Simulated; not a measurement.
Starting geometry of a relaxation of a model of amorphous Si108Ge36, as a machine-learned potential (CHGNet) left it. It is a model cell: composition and starting density were chosen by hand, and all elements were melted together.

```yaml
crystal:
  lattice:
    - [14.39059, 0.00000, 0.00000]
    - [0.00000, 14.39059, 0.00000]
    - [0.00000, 0.00000, 14.39059]
  atoms:
    - { symbol: Si, position: [0.45161, 0.09391, 0.06081] }
    - { symbol: Si, position: [0.17035, 0.82891, 0.29982] }
    - { symbol: Si, position: [0.60722, 0.18262, 0.76924] }
    - { symbol: Si, position: [0.23330, 0.67166, 0.49398] }
    - { symbol: Si, position: [0.11940, 0.29842, 0.76538] }
    - { symbol: Si, position: [0.18083, 0.38773, 0.35048] }
    - { symbol: Si, position: [0.71909, 0.01763, 0.61171] }
    - { symbol: Si, position: [0.97985, 0.95521, 0.65309] }
    - { symbol: Si, position: [0.00888, 0.67870, 0.69918] }
    - { symbol: Si, position: [0.02070, 0.50840, 0.53622] }
    - { symbol: Si, position: [0.64870, 0.09168, 0.89783] }
    - { symbol: Si, position: [0.09244, 0.13960, 0.98654] }
    - { symbol: Si, position: [0.62890, 0.73391, 0.40666] }
    - { symbol: Si, position: [0.82718, 0.98340, 0.48575] }
    - { symbol: Si, position: [0.38130, 0.93772, 0.41663] }
    - { symbol: Si, position: [0.79781, 0.09449, 0.24876] }
    - { symbol: Si, position: [0.96255, 0.74372, 0.94238] }
    - { symbol: Si, position: [0.61125, 0.28477, 0.26944] }
    - { symbol: Si, position: [0.89963, 0.12980, 0.51134] }
    - { symbol: Si, position: [0.04515, 0.06138, 0.35106] }
    - { symbol: Si, position: [0.91564, 0.53808, 0.13851] }
    - { symbol: Si, position: [0.12198, 0.14395, 0.23205] }
    - { symbol: Si, position: [0.54683, 0.81767, 0.16190] }
    - { symbol: Si, position: [0.24799, 0.20822, 0.81527] }
    - { symbol: Si, position: [0.89069, 0.19784, 0.16660] }
    - { symbol: Si, position: [0.24558, 0.32768, 0.10190] }
    - { symbol: Si, position: [0.34794, 0.36956, 0.36131] }
    - { symbol: Si, position: [0.53646, 0.52799, 0.27756] }
    - { symbol: Si, position: [0.47796, 0.59807, 0.87059] }
    - { symbol: Si, position: [0.62734, 0.92930, 0.87874] }
    - { symbol: Si, position: [0.79183, 0.50861, 0.38006] }
    - { symbol: Si, position: [0.90204, 0.65262, 0.82105] }
    - { symbol: Si, position: [0.10755, 0.55124, 0.67266] }
    - { symbol: Si, position: [0.38058, 0.95631, 0.01293] }
    - { symbol: Si, position: [0.98531, 0.44172, 0.02593] }
    - { symbol: Si, position: [0.67902, 0.43835, 0.84296] }
    - { symbol: Si, position: [0.02704, 0.10499, 0.61371] }
    - { symbol: Si, position: [0.75825, 0.49783, 0.14385] }
    - { symbol: Si, position: [0.84868, 0.36127, 0.41780] }
    - { symbol: Si, position: [0.88698, 0.01083, 0.88183] }
    - { symbol: Si, position: [0.57681, 0.68728, 0.25809] }
    - { symbol: Si, position: [0.56911, 0.34122, 0.77753] }
    - { symbol: Si, position: [0.07502, 0.51683, 0.37918] }
    - { symbol: Si, position: [0.43807, 0.50613, 0.40586] }
    - { symbol: Si, position: [0.12606, 0.31021, 0.21474] }
    - { symbol: Si, position: [0.54889, 0.78737, 0.64380] }
    - { symbol: Si, position: [0.68445, 0.59397, 0.47594] }
    - { symbol: Si, position: [0.42527, 0.09099, 0.35884] }
    - { symbol: Si, position: [0.54814, 0.51926, 0.52999] }
    - { symbol: Si, position: [0.13733, 0.28315, 0.46520] }
    - { symbol: Si, position: [0.58158, 0.04940, 0.37303] }
    - { symbol: Si, position: [0.47717, 0.16065, 0.67776] }
    - { symbol: Si, position: [0.10500, 0.94297, 0.78122] }
    - { symbol: Si, position: [0.82025, 0.39222, 0.78395] }
    - { symbol: Si, position: [0.62456, 0.80560, 0.01027] }
    - { symbol: Si, position: [0.92558, 0.85782, 0.24735] }
    - { symbol: Si, position: [0.53140, 0.62253, 0.65608] }
    - { symbol: Si, position: [0.89359, 0.99366, 0.33282] }
    - { symbol: Si, position: [0.33897, 0.56604, 0.11109] }
    - { symbol: Si, position: [0.10976, 0.67901, 0.97356] }
    - { symbol: Si, position: [0.97529, 0.71833, 0.32266] }
    - { symbol: Si, position: [0.03258, 0.07125, 0.85236] }
    - { symbol: Si, position: [0.00028, 0.19106, 0.74840] }
    - { symbol: Si, position: [0.24953, 0.93977, 0.51649] }
    - { symbol: Si, position: [0.69081, 0.16777, 0.34898] }
    - { symbol: Si, position: [0.58379, 0.98615, 0.52293] }
    - { symbol: Si, position: [0.62300, 0.58239, 0.79334] }
    - { symbol: Si, position: [0.61073, 0.10419, 0.05372] }
    - { symbol: Si, position: [0.99936, 0.93721, 0.12268] }
    - { symbol: Si, position: [0.23999, 0.21260, 0.98430] }
    - { symbol: Si, position: [0.23275, 0.79678, 0.59847] }
    - { symbol: Si, position: [0.76426, 0.88499, 0.05866] }
    - { symbol: Si, position: [0.72302, 0.67358, 0.00317] }
    - { symbol: Si, position: [0.70533, 0.00961, 0.14550] }
    - { symbol: Si, position: [0.70142, 0.64910, 0.16385] }
    - { symbol: Si, position: [0.92454, 0.63372, 0.56825] }
    - { symbol: Si, position: [0.38948, 0.84337, 0.13623] }
    - { symbol: Si, position: [0.75350, 0.67129, 0.75194] }
    - { symbol: Si, position: [0.39094, 0.61300, 0.73186] }
    - { symbol: Si, position: [0.12245, 0.93383, 0.41598] }
    - { symbol: Si, position: [0.64136, 0.91487, 0.71679] }
    - { symbol: Si, position: [0.22828, 0.04672, 0.02708] }
    - { symbol: Si, position: [0.87840, 0.67904, 0.06481] }
    - { symbol: Si, position: [0.37378, 0.32770, 0.20451] }
    - { symbol: Si, position: [0.77687, 0.42742, 0.63221] }
    - { symbol: Si, position: [0.84610, 0.23155, 0.77966] }
    - { symbol: Si, position: [0.80152, 0.14609, 0.91303] }
    - { symbol: Si, position: [0.91322, 0.89428, 0.99092] }
    - { symbol: Si, position: [0.31221, 0.75613, 0.73571] }
    - { symbol: Si, position: [0.80433, 0.77784, 0.17440] }
    - { symbol: Si, position: [0.08695, 0.81836, 0.66719] }
    - { symbol: Si, position: [0.26105, 0.46406, 0.01329] }
    - { symbol: Si, position: [0.46732, 0.89712, 0.88179] }
    - { symbol: Si, position: [0.01656, 0.86796, 0.52081] }
    - { symbol: Si, position: [0.91542, 0.75661, 0.46631] }
    - { symbol: Si, position: [0.01364, 0.10124, 0.12058] }
    - { symbol: Si, position: [0.45608, 0.46124, 0.15483] }
    - { symbol: Si, position: [0.43055, 0.86802, 0.72592] }
    - { symbol: Si, position: [0.39578, 0.23090, 0.44302] }
    - { symbol: Si, position: [0.77659, 0.58741, 0.61104] }
    - { symbol: Si, position: [0.19160, 0.06988, 0.59987] }
    - { symbol: Si, position: [0.00585, 0.20442, 0.41387] }
    - { symbol: Si, position: [0.93300, 0.56032, 0.30017] }
    - { symbol: Si, position: [0.11652, 0.51647, 0.96398] }
    - { symbol: Si, position: [0.48568, 0.74490, 0.94002] }
    - { symbol: Si, position: [0.37044, 0.46470, 0.89073] }
    - { symbol: Si, position: [0.13203, 0.67744, 0.36388] }
    - { symbol: Si, position: [0.46657, 0.33561, 0.90459] }
    - { symbol: Ge, position: [0.73173, 0.79583, 0.64181] }
    - { symbol: Ge, position: [0.32161, 0.45470, 0.72743] }
    - { symbol: Ge, position: [0.33927, 0.82646, 0.29662] }
    - { symbol: Ge, position: [0.39870, 0.18296, 0.92530] }
    - { symbol: Ge, position: [0.25533, 0.05031, 0.19678] }
    - { symbol: Ge, position: [0.54631, 0.38368, 0.04045] }
    - { symbol: Ge, position: [0.64196, 0.25702, 0.10859] }
    - { symbol: Ge, position: [0.24317, 0.74911, 0.89686] }
    - { symbol: Ge, position: [0.35284, 0.65676, 0.37522] }
    - { symbol: Ge, position: [0.26737, 0.20723, 0.54618] }
    - { symbol: Ge, position: [0.13012, 0.70462, 0.13975] }
    - { symbol: Ge, position: [0.53442, 0.24092, 0.53790] }
    - { symbol: Ge, position: [0.35278, 0.71430, 0.03703] }
    - { symbol: Ge, position: [0.67896, 0.43660, 0.27957] }
    - { symbol: Ge, position: [0.92154, 0.48968, 0.87153] }
    - { symbol: Ge, position: [0.73800, 0.17695, 0.66130] }
    - { symbol: Ge, position: [0.24515, 0.52318, 0.57469] }
    - { symbol: Ge, position: [0.35143, 0.27194, 0.69476] }
    - { symbol: Ge, position: [0.08595, 0.45515, 0.80930] }
    - { symbol: Ge, position: [0.76081, 0.82040, 0.46192] }
    - { symbol: Ge, position: [0.39667, 0.15534, 0.20523] }
    - { symbol: Ge, position: [0.92723, 0.37093, 0.56480] }
    - { symbol: Ge, position: [0.44327, 0.00737, 0.62411] }
    - { symbol: Ge, position: [0.75985, 0.23363, 0.48649] }
    - { symbol: Ge, position: [0.23648, 0.59810, 0.24117] }
    - { symbol: Ge, position: [0.83470, 0.93617, 0.73611] }
    - { symbol: Ge, position: [0.16012, 0.35527, 0.61298] }
    - { symbol: Ge, position: [0.51222, 0.83516, 0.48427] }
    - { symbol: Ge, position: [0.94393, 0.30546, 0.28677] }
    - { symbol: Ge, position: [0.71254, 0.41752, 0.00609] }
    - { symbol: Ge, position: [0.81021, 0.26472, 0.03592] }
    - { symbol: Ge, position: [0.24383, 0.04252, 0.75877] }
    - { symbol: Ge, position: [0.62333, 0.92579, 0.26549] }
    - { symbol: Ge, position: [0.60981, 0.38140, 0.60559] }
    - { symbol: Ge, position: [0.21084, 0.91639, 0.92008] }
    - { symbol: Ge, position: [0.15611, 0.87922, 0.13596] }
```

The numbers are results of PBE, scalar-relativistic without spin-orbit coupling (plane waves to 420 eV, PAW), not measurements. Sampling: the zone centre alone; Fermi-Dirac width 0.05 eV; no spin polarisation. One k-point is coarse where levels lie close to the Fermi energy, as here: forces can move by some tenths of an eV/Å on a denser mesh. The cell may change its volume and shape.

Neighbours within Si-Si 2.72 Å, Si-Ge 2.80 Å, Ge-Ge 2.85 Å count as bonded.

What does the relaxation do?

The energy falls by 67 meV/atom in 41 steps, and the largest force component goes from 0.81 to 0.027 eV/Å. Self-consistency was reached. The volume changes by +1.4 %, to 3021.1 Å³ (the energy change holds a step of up to some meV/atom where a fresh plane-wave basis is taken at the new cell). Stress components of up to 0.0 GPa stay. Mean coordination at one set of cut-offs (metal atoms count anions alone where O, N, F or Cl are present): Si 4.06 to 4.07, Ge 3.78 to 3.94. A later run seeded with moments lost them.

Which 6 atoms move most, and how (Å, apart from the cell's own change and a common shift)?


```json
[
 {"atom": "Ge140", "dx": "1.27", "dy": "0.66", "dz": "0.63"},
 {"atom": "Si19", "dx": "0.26", "dy": "1.39", "dz": "0.19"},
 {"atom": "Ge109", "dx": "1.27", "dy": "0.43", "dz": "0.41"},
 {"atom": "Si81", "dx": "0.10", "dy": "-1.17", "dz": "0.55"},
 {"atom": "Si39", "dx": "0.13", "dy": "0.65", "dz": "-1.04"},
 {"atom": "Si8", "dx": "-0.64", "dy": "0.56", "dz": "-0.89"}
]
```
